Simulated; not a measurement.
## Element substitutions in AlAs

The parent structure is AlAs in the zinc blende structure (space group F-43m, No. 216).

```cif
data_AlAs
_chemical_formula_sum 'As1 Al1'
_space_group_name_H-M_alt 'P 1'
_space_group_IT_number 1
_cell_length_a 4.05039
_cell_length_b 4.05039
_cell_length_c 4.05039
_cell_angle_alpha 60.000
_cell_angle_beta 60.000
_cell_angle_gamma 60.000
loop_
_space_group_symop_operation_xyz
  'x, y, z'
loop_
_atom_site_label
_atom_site_type_symbol
_atom_site_fract_x
_atom_site_fract_y
_atom_site_fract_z
_atom_site_occupancy
As1 As 0.75000 0.75000 0.75000 1
Al1 Al 0.00000 0.00000 0.00000 1
```

Each row replaces one element on all its sites; cell and atoms are relaxed.

Computed with DFT with PBE, PAW potentials and a 420 eV plane-wave cutoff, no spin-orbit coupling, earlier PAW set.

```csv
change,band gap,density
base,1.50 eV,3.60 g/cm³
As → N,3.31 eV,3.19 g/cm³
Al → P,zero,3.50 g/cm³
Al → Co,zero,6.20 g/cm³
```

Stability against distortions was not tested. As relaxed here, AsP and CoAs are hypothetical phases, not in the database extracts checked. Seeded moments were not kept for Al → Co. All final runs are without spin polarisation. This is not the structure that AlN has at room temperature and ambient pressure.
